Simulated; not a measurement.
## Alloy series in BP

The parent structure is BP in the zinc blende structure (space group F-43m, No. 216; a = 4.548 Å).

The other end (x = 1) is AuB in the zinc blende structure (space group F-43m, No. 216; a hypothetical phase, not in the database extracts checked): 15.45 Å³/atom, gap zero; this end may not be an ambient phase.

Au replaces a fraction x of P; each row is one arrangement (x, atoms in the cell, starting space group or random), fully relaxed.

Method: PBE (PAW, without spin-orbit coupling), earlier PAW set.

Candidates:
(a) x(Au) = 0.25, 8 atoms, Pmm2
(b) x(Au) = 0.75, 8 atoms, Cm
(c) x(Au) = 0.5, 4 atoms, R3m

Notes on the quantities. mixing energy: to 0.01 eV only: unlike meshes or grids; against an end that may be hypothetical.

**Question.** Order them by mixing energy, lowest first.

**Answer.** (b) x(Au) = 0.75, 8 atoms, Cm (-0.04 eV/atom), (c) x(Au) = 0.5, 4 atoms, R3m (+0.06 eV/atom), (a) x(Au) = 0.25, 8 atoms, Pmm2 (+0.10 eV/atom)

These are small ordered cells, not random alloys; other orderings at the same x differ. No phonon test of stability was made. The final runs are not spin-polarised. Under x(Au) = 0.75, 8 atoms, Cm the cell changed shape so far that it is another structure.
